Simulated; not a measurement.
Start of a relaxation of BaTiO3/SrHfO3 cubic perovskite (001) superlattice Ba5Hf4Sr3Ti4O24 on BaTiO3, with like interfaces (BaTiO3 and SrHfO3 held in this type, which need not be the stable form; untilted and non-polar, as the cell's symmetry holds it, where a distortion can lie lower):

```yaml
crystal:
  lattice:
    - [4.01929, 0.00000, 0.00000]
    - [0.00000, 4.01929, 0.00000]
    - [0.00000, 0.00000, 32.74626]
  atoms:
    - { symbol: Ba, position: [0.00000, 0.00000, 0.00000] }
    - { symbol: O, position: [0.50000, 0.50000, 0.00000] }
    - { symbol: Ti, position: [0.50000, 0.50000, 0.06137] }
    - { symbol: O, position: [0.50000, 0.00000, 0.06137] }
    - { symbol: O, position: [0.00000, 0.50000, 0.06137] }
    - { symbol: Ba, position: [0.00000, 0.00000, 0.12274] }
    - { symbol: O, position: [0.50000, 0.50000, 0.12274] }
    - { symbol: Ti, position: [0.50000, 0.50000, 0.18411] }
    - { symbol: O, position: [0.50000, 0.00000, 0.18411] }
    - { symbol: O, position: [0.00000, 0.50000, 0.18411] }
    - { symbol: Ba, position: [0.00000, 0.00000, 0.24548] }
    - { symbol: O, position: [0.50000, 0.50000, 0.24548] }
    - { symbol: Ti, position: [0.50000, 0.50000, 0.30685] }
    - { symbol: O, position: [0.50000, 0.00000, 0.30685] }
    - { symbol: O, position: [0.00000, 0.50000, 0.30685] }
    - { symbol: Ba, position: [0.00000, 0.00000, 0.36822] }
    - { symbol: O, position: [0.50000, 0.50000, 0.36822] }
    - { symbol: Ti, position: [0.50000, 0.50000, 0.42959] }
    - { symbol: O, position: [0.50000, 0.00000, 0.42959] }
    - { symbol: O, position: [0.00000, 0.50000, 0.42959] }
    - { symbol: Ba, position: [0.00000, 0.00000, 0.49096] }
    - { symbol: O, position: [0.50000, 0.50000, 0.49096] }
    - { symbol: Hf, position: [0.50000, 0.50000, 0.55362] }
    - { symbol: O, position: [0.50000, 0.00000, 0.55362] }
    - { symbol: O, position: [0.00000, 0.50000, 0.55362] }
    - { symbol: Sr, position: [0.00000, 0.00000, 0.61758] }
    - { symbol: O, position: [0.50000, 0.50000, 0.61758] }
    - { symbol: Hf, position: [0.50000, 0.50000, 0.68153] }
    - { symbol: O, position: [0.50000, 0.00000, 0.68153] }
    - { symbol: O, position: [0.00000, 0.50000, 0.68153] }
    - { symbol: Sr, position: [0.00000, 0.00000, 0.74548] }
    - { symbol: O, position: [0.50000, 0.50000, 0.74548] }
    - { symbol: Hf, position: [0.50000, 0.50000, 0.80943] }
    - { symbol: O, position: [0.50000, 0.00000, 0.80943] }
    - { symbol: O, position: [0.00000, 0.50000, 0.80943] }
    - { symbol: Sr, position: [0.00000, 0.00000, 0.87339] }
    - { symbol: O, position: [0.50000, 0.50000, 0.87339] }
    - { symbol: Hf, position: [0.50000, 0.50000, 0.93734] }
    - { symbol: O, position: [0.50000, 0.00000, 0.93734] }
    - { symbol: O, position: [0.00000, 0.50000, 0.93734] }
```

Computed with PBE (plane waves to 420 eV, PAW). No spin–orbit coupling; the runs are not spin-polarised. Its k-point mesh 6×6×1, Fermi–Dirac width 0.01 eV.

Held fixed: cell quantities a, b, angles; free forces relaxed under 0.02 eV/Å.

What does it relax into, and how much energy is released?

The energy falls by 0.235 eV, and the end has space group P4/mmm, which the start had and the run cannot lower.

```yaml
crystal:
  lattice:
    - [4.01929, 0.00000, 0.00000]
    - [0.00000, 4.01929, 0.00000]
    - [0.00000, 0.00000, 33.02607]
  atoms:
    - { symbol: Ba, position: [0.00000, 0.00000, 0.00241] }
    - { symbol: O, position: [0.50000, 0.50000, 0.00258] }
    - { symbol: Ti, position: [0.50000, 0.50000, 0.06255] }
    - { symbol: O, position: [0.50000, 0.00000, 0.06258] }
    - { symbol: O, position: [0.00000, 0.50000, 0.06258] }
    - { symbol: Ba, position: [0.00000, 0.00000, 0.12393] }
    - { symbol: O, position: [0.50000, 0.50000, 0.12380] }
    - { symbol: Ti, position: [0.50000, 0.50000, 0.18456] }
    - { symbol: O, position: [0.50000, 0.00000, 0.18459] }
    - { symbol: O, position: [0.00000, 0.50000, 0.18459] }
    - { symbol: Ba, position: [0.00000, 0.00000, 0.24548] }
    - { symbol: O, position: [0.50000, 0.50000, 0.24548] }
    - { symbol: Ti, position: [0.50000, 0.50000, 0.30640] }
    - { symbol: O, position: [0.50000, 0.00000, 0.30638] }
    - { symbol: O, position: [0.00000, 0.50000, 0.30638] }
    - { symbol: Ba, position: [0.00000, 0.00000, 0.36704] }
    - { symbol: O, position: [0.50000, 0.50000, 0.36716] }
    - { symbol: Ti, position: [0.50000, 0.50000, 0.42841] }
    - { symbol: O, position: [0.50000, 0.00000, 0.42838] }
    - { symbol: O, position: [0.00000, 0.50000, 0.42838] }
    - { symbol: Ba, position: [0.00000, 0.00000, 0.48855] }
    - { symbol: O, position: [0.50000, 0.50000, 0.48839] }
    - { symbol: Hf, position: [0.50000, 0.50000, 0.55466] }
    - { symbol: O, position: [0.50000, 0.00000, 0.55557] }
    - { symbol: O, position: [0.00000, 0.50000, 0.55557] }
    - { symbol: Sr, position: [0.00000, 0.00000, 0.61779] }
    - { symbol: O, position: [0.50000, 0.50000, 0.61790] }
    - { symbol: Hf, position: [0.50000, 0.50000, 0.68175] }
    - { symbol: O, position: [0.50000, 0.00000, 0.68175] }
    - { symbol: O, position: [0.00000, 0.50000, 0.68175] }
    - { symbol: Sr, position: [0.00000, 0.00000, 0.74548] }
    - { symbol: O, position: [0.50000, 0.50000, 0.74548] }
    - { symbol: Hf, position: [0.50000, 0.50000, 0.80921] }
    - { symbol: O, position: [0.50000, 0.00000, 0.80921] }
    - { symbol: O, position: [0.00000, 0.50000, 0.80921] }
    - { symbol: Sr, position: [0.00000, 0.00000, 0.87317] }
    - { symbol: O, position: [0.50000, 0.50000, 0.87306] }
    - { symbol: Hf, position: [0.50000, 0.50000, 0.93630] }
    - { symbol: O, position: [0.50000, 0.00000, 0.93539] }
    - { symbol: O, position: [0.00000, 0.50000, 0.93539] }
```
